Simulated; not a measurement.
Structure of amorphous Ni$_{24}$Si$_{24}$ (periodic cell): The frame is taken from the quench, at a set temperature of 300 K (mean kinetic temperature of the stretch 324 K), run with the CHGNet potential and a short-range wall. The volume is set by the preparation, not predicted. It is a model cell: composition and starting density were chosen by hand, and all elements were melted together. Levels lie close to the Fermi energy in this frame, and no moments were tried. The stretch lasted under a few ps.

```
CELL_PARAMETERS angstrom
      8.51230     0.00000     0.00000
      0.00000     8.51230     0.00000
      0.00000     0.00000     8.51230
ATOMIC_POSITIONS crystal
  Ni 0.46464 0.24566 0.73546
  Ni 0.06867 0.93408 0.66238
  Ni 0.58668 0.00049 0.86265
  Ni 0.39959 0.56153 0.76108
  Ni 0.55085 0.10630 0.13043
  Ni 0.26291 0.65949 0.34557
  Ni 0.16120 0.19188 0.78831
  Ni 0.78391 0.56346 0.46421
  Ni 0.29686 0.82870 0.85749
  Ni 0.89966 0.93071 0.12933
  Ni 0.71327 0.81430 0.33885
  Ni 0.66646 0.36196 0.26647
  Ni 0.30322 0.35483 0.00570
  Ni 0.55795 0.54110 0.03197
  Ni 0.59888 0.97396 0.58135
  Ni 0.77055 0.71378 0.91353
  Ni 0.26421 0.42814 0.49557
  Ni 0.68189 0.47867 0.73332
  Ni 0.91384 0.34938 0.90389
  Ni 0.08420 0.16235 0.08215
  Ni 0.00480 0.75416 0.44550
  Ni 0.33724 0.89251 0.14867
  Ni 0.84214 0.24545 0.46108
  Ni 0.29110 0.18524 0.27910
  Si 0.75142 0.19379 0.70814
  Si 0.33886 0.00664 0.65155
  Si 0.06099 0.71855 0.17858
  Si 0.85223 0.21285 0.18431
  Si 0.53545 0.13751 0.38764
  Si 0.60724 0.84876 0.08878
  Si 0.33609 0.08925 0.95567
  Si 0.46498 0.82186 0.39272
  Si 0.31321 0.62845 0.04399
  Si 0.94831 0.06973 0.87319
  Si 0.55344 0.41590 0.52095
  Si 0.11901 0.21200 0.51427
  Si 0.06862 0.42683 0.10267
  Si 0.00573 0.44633 0.38834
  Si 0.90118 0.62216 0.68680
  Si 0.60801 0.29282 0.95875
  Si 0.86619 0.96650 0.49493
  Si 0.39970 0.43923 0.25517
  Si 0.10430 0.99847 0.29337
  Si 0.21921 0.70671 0.61509
  Si 0.76215 0.60408 0.19420
  Si 0.01939 0.80698 0.89903
  Si 0.58093 0.75387 0.73735
  Si 0.14855 0.44386 0.75592
```

Method: PBE, scalar-relativistic without spin-orbit coupling (plane waves to 420 eV, PAW). Sampling: one k-point at (1/4, 1/4, 1/4); Fermi-Dirac width 0.1 eV; no spin polarisation. One k-point is coarse where levels lie close to the Fermi energy, as here: forces can move by some tenths of an eV/Å on a denser mesh.

Question: What static pressure (without the ions' kinetic part) does the frame have on this sampling and cutoff?

Answer: -0.22 GPa

Question: Give the DFT forces beside those of the CHGNet potential, and the mean absolute difference of the components.

Answer: 
```json
[
 {"atom": "Ni1", "Fx": "-0.10", "Fy": "0.36", "Fz": "-0.59", "Fx CHGNet": "-0.03", "Fy CHGNet": "0.25", "Fz CHGNet": "-0.44"},
 {"atom": "Ni2", "Fx": "1.14", "Fy": "0.17", "Fz": "0.43", "Fx CHGNet": "0.69", "Fy CHGNet": "0.08", "Fz CHGNet": "0.36"},
 {"atom": "Ni3", "Fx": "0.08", "Fy": "0.07", "Fz": "-0.04", "Fx CHGNet": "0.16", "Fy CHGNet": "-0.11", "Fz CHGNet": "-0.25"},
 {"atom": "Ni4", "Fx": "-0.47", "Fy": "-0.65", "Fz": "0.13", "Fx CHGNet": "-0.52", "Fy CHGNet": "-0.70", "Fz CHGNet": "0.10"},
 {"atom": "Ni5", "Fx": "0.30", "Fy": "-0.13", "Fz": "0.14", "Fx CHGNet": "0.14", "Fy CHGNet": "0.17", "Fz CHGNet": "0.37"},
 {"atom": "Ni6", "Fx": "0.13", "Fy": "0.74", "Fz": "-0.31", "Fx CHGNet": "0.24", "Fy CHGNet": "0.67", "Fz CHGNet": "-0.71"},
 {"atom": "Ni7", "Fx": "0.61", "Fy": "-0.19", "Fz": "-0.93", "Fx CHGNet": "0.41", "Fy CHGNet": "-0.17", "Fz CHGNet": "-0.56"},
 {"atom": "Ni8", "Fx": "-0.76", "Fy": "-0.72", "Fz": "0.02", "Fx CHGNet": "-0.88", "Fy CHGNet": "-0.68", "Fz CHGNet": "-0.12"},
 {"atom": "Ni9", "Fx": "-0.28", "Fy": "-0.16", "Fz": "-0.33", "Fx CHGNet": "-0.18", "Fy CHGNet": "-0.12", "Fz CHGNet": "-0.43"},
 {"atom": "Ni10", "Fx": "-0.50", "Fy": "0.24", "Fz": "-0.68", "Fx CHGNet": "-0.50", "Fy CHGNet": "0.00", "Fz CHGNet": "-0.74"},
 {"atom": "Ni11", "Fx": "0.38", "Fy": "0.95", "Fz": "0.30", "Fx CHGNet": "0.36", "Fy CHGNet": "0.63", "Fz CHGNet": "0.24"},
 {"atom": "Ni12", "Fx": "-1.68", "Fy": "0.38", "Fz": "-0.06", "Fx CHGNet": "-1.07", "Fy CHGNet": "0.72", "Fz CHGNet": "-0.02"},
 {"atom": "Ni13", "Fx": "0.52", "Fy": "0.31", "Fz": "-0.48", "Fx CHGNet": "0.45", "Fy CHGNet": "0.08", "Fz CHGNet": "-0.35"},
 {"atom": "Ni14", "Fx": "0.48", "Fy": "-0.20", "Fz": "-0.02", "Fx CHGNet": "0.02", "Fy CHGNet": "-0.13", "Fz CHGNet": "-0.11"},
 {"atom": "Ni15", "Fx": "0.10", "Fy": "0.21", "Fz": "-0.54", "Fx CHGNet": "0.28", "Fy CHGNet": "0.10", "Fz CHGNet": "-0.52"},
 {"atom": "Ni16", "Fx": "0.11", "Fy": "-0.41", "Fz": "0.46", "Fx CHGNet": "0.30", "Fy CHGNet": "0.06", "Fz CHGNet": "0.50"},
 {"atom": "Ni17", "Fx": "0.89", "Fy": "-0.44", "Fz": "0.65", "Fx CHGNet": "0.45", "Fy CHGNet": "-0.34", "Fz CHGNet": "0.82"},
 {"atom": "Ni18", "Fx": "-0.04", "Fy": "-0.47", "Fz": "1.02", "Fx CHGNet": "0.14", "Fy CHGNet": "-0.32", "Fz CHGNet": "1.10"},
 {"atom": "Ni19", "Fx": "-0.29", "Fy": "0.03", "Fz": "-0.64", "Fx CHGNet": "-0.32", "Fy CHGNet": "0.00", "Fz CHGNet": "-0.40"},
 {"atom": "Ni20", "Fx": "0.12", "Fy": "-0.23", "Fz": "-0.98", "Fx CHGNet": "0.57", "Fy CHGNet": "-0.20", "Fz CHGNet": "-0.68"},
 {"atom": "Ni21", "Fx": "0.11", "Fy": "-0.30", "Fz": "-0.30", "Fx CHGNet": "-0.03", "Fy CHGNet": "-0.47", "Fz CHGNet": "-0.27"},
 {"atom": "Ni22", "Fx": "-0.23", "Fy": "-0.14", "Fz": "0.56", "Fx CHGNet": "-0.56", "Fy CHGNet": "-0.09", "Fz CHGNet": "0.47"},
 {"atom": "Ni23", "Fx": "-0.20", "Fy": "-0.34", "Fz": "0.17", "Fx CHGNet": "0.04", "Fy CHGNet": "-0.29", "Fz CHGNet": "0.27"},
 {"atom": "Ni24", "Fx": "0.53", "Fy": "0.05", "Fz": "0.20", "Fx CHGNet": "0.51", "Fy CHGNet": "0.04", "Fz CHGNet": "0.40"},
 {"atom": "Si25", "Fx": "-0.39", "Fy": "-0.17", "Fz": "0.68", "Fx CHGNet": "-0.52", "Fy CHGNet": "0.15", "Fz CHGNet": "0.32"},
 {"atom": "Si26", "Fx": "-0.03", "Fy": "0.27", "Fz": "0.50", "Fx CHGNet": "0.15", "Fy CHGNet": "0.37", "Fz CHGNet": "0.30"},
 {"atom": "Si27", "Fx": "-0.22", "Fy": "-0.80", "Fz": "-0.41", "Fx CHGNet": "0.17", "Fy CHGNet": "-0.15", "Fz CHGNet": "0.31"},
 {"atom": "Si28", "Fx": "-0.07", "Fy": "-0.90", "Fz": "-0.45", "Fx CHGNet": "-0.50", "Fy CHGNet": "-1.10", "Fz CHGNet": "-0.20"},
 {"atom": "Si29", "Fx": "-0.17", "Fy": "0.82", "Fz": "0.43", "Fx CHGNet": "-0.12", "Fy CHGNet": "0.43", "Fz CHGNet": "0.09"},
 {"atom": "Si30", "Fx": "0.18", "Fy": "-0.88", "Fz": "0.14", "Fx CHGNet": "0.37", "Fy CHGNet": "-0.29", "Fz CHGNet": "0.03"},
 {"atom": "Si31", "Fx": "0.37", "Fy": "-0.70", "Fz": "0.54", "Fx CHGNet": "0.44", "Fy CHGNet": "-0.32", "Fz CHGNet": "0.59"},
 {"atom": "Si32", "Fx": "-0.63", "Fy": "-0.10", "Fz": "0.03", "Fx CHGNet": "-0.51", "Fy CHGNet": "0.22", "Fz CHGNet": "-0.01"},
 {"atom": "Si33", "Fx": "-0.57", "Fy": "0.78", "Fz": "0.10", "Fx CHGNet": "0.09", "Fy CHGNet": "0.65", "Fz CHGNet": "-0.33"},
 {"atom": "Si34", "Fx": "-1.44", "Fy": "0.19", "Fz": "-0.35", "Fx CHGNet": "-0.79", "Fy CHGNet": "0.02", "Fz CHGNet": "0.17"},
 {"atom": "Si35", "Fx": "-0.32", "Fy": "-0.03", "Fz": "-0.38", "Fx CHGNet": "-0.45", "Fy CHGNet": "-0.11", "Fz CHGNet": "-0.10"},
 {"atom": "Si36", "Fx": "-0.42", "Fy": "-1.24", "Fz": "0.24", "Fx CHGNet": "-0.21", "Fy CHGNet": "-0.54", "Fz CHGNet": "-0.10"},
 {"atom": "Si37", "Fx": "-0.17", "Fy": "1.06", "Fz": "0.99", "Fx CHGNet": "-0.19", "Fy CHGNet": "0.64", "Fz CHGNet": "0.02"},
 {"atom": "Si38", "Fx": "0.79", "Fy": "0.93", "Fz": "-0.80", "Fx CHGNet": "0.54", "Fy CHGNet": "0.26", "Fz CHGNet": "-0.19"},
 {"atom": "Si39", "Fx": "0.95", "Fy": "0.15", "Fz": "0.70", "Fx CHGNet": "0.61", "Fy CHGNet": "0.01", "Fz CHGNet": "0.70"},
 {"atom": "Si40", "Fx": "0.67", "Fy": "0.53", "Fz": "-0.35", "Fx CHGNet": "0.47", "Fy CHGNet": "0.35", "Fz CHGNet": "-0.28"},
 {"atom": "Si41", "Fx": "-0.55", "Fy": "1.42", "Fz": "0.41", "Fx CHGNet": "-0.46", "Fy CHGNet": "0.71", "Fz CHGNet": "0.14"},
 {"atom": "Si42", "Fx": "0.20", "Fy": "0.02", "Fz": "-0.19", "Fx CHGNet": "0.09", "Fy CHGNet": "-0.14", "Fz CHGNet": "0.08"},
 {"atom": "Si43", "Fx": "0.26", "Fy": "-0.59", "Fz": "0.55", "Fx CHGNet": "0.44", "Fy CHGNet": "-0.15", "Fz CHGNet": "0.09"},
 {"atom": "Si44", "Fx": "0.35", "Fy": "-0.29", "Fz": "-0.36", "Fx CHGNet": "0.21", "Fy CHGNet": "-0.11", "Fz CHGNet": "-0.28"},
 {"atom": "Si45", "Fx": "0.37", "Fy": "0.28", "Fz": "-0.64", "Fx CHGNet": "0.00", "Fy CHGNet": "0.14", "Fz CHGNet": "-0.59"},
 {"atom": "Si46", "Fx": "0.44", "Fy": "-0.58", "Fz": "0.12", "Fx CHGNet": "-0.12", "Fy CHGNet": "-0.53", "Fz CHGNet": "0.14"},
 {"atom": "Si47", "Fx": "-0.31", "Fy": "-0.09", "Fz": "0.18", "Fx CHGNet": "-0.24", "Fy CHGNet": "-0.10", "Fz CHGNet": "0.10"},
 {"atom": "Si48", "Fx": "-0.23", "Fy": "0.79", "Fz": "0.13", "Fx CHGNet": "-0.14", "Fy CHGNet": "0.42", "Fz CHGNet": "-0.01"}
]
```
(forces in eV/Å)
Mean absolute difference 0.216 eV/Å against an r.m.s. DFT component of 0.53 eV/Å.
